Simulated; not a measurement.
A thin film of CsCl type AlNi is deposited stress-free at 525 K on a thick substrate of rock salt MgO and cooled to 300 K. Take the in-plane direction as the cubic or basal-plane axis of each crystal, and these free lattice constants from quasi-harmonic lattice dynamics on DFT at the PBEsol level.

| crystal | a at 300 K (Å) | a at 525 K (Å) |
|---|---|---|
| AlNi | 2.87577 | 2.88499 |
| MgO | 4.23868 | 4.25181 |

 Spin-orbit coupling is not included.

Problem. What in-plane thermal strain does the film carry at 300 K, and is it tensile or compressive?

Solution. With logarithmic strains ln(a_hot/a_300): left free, the film would shrink by 0.320 % and the substrate by 0.309 %. The film is held to the substrate, so its strain is 0.011 %: tensile by these lattice constants. The two contractions nearly cancel, though, and so small a difference lies within the uncertainty of the functional and of the phonon mesh (only 3×3×3 for AlNi). The safe conclusion is that the film is almost free of thermal strain; the sign is not settled. Plastic relief and phase changes are ignored.
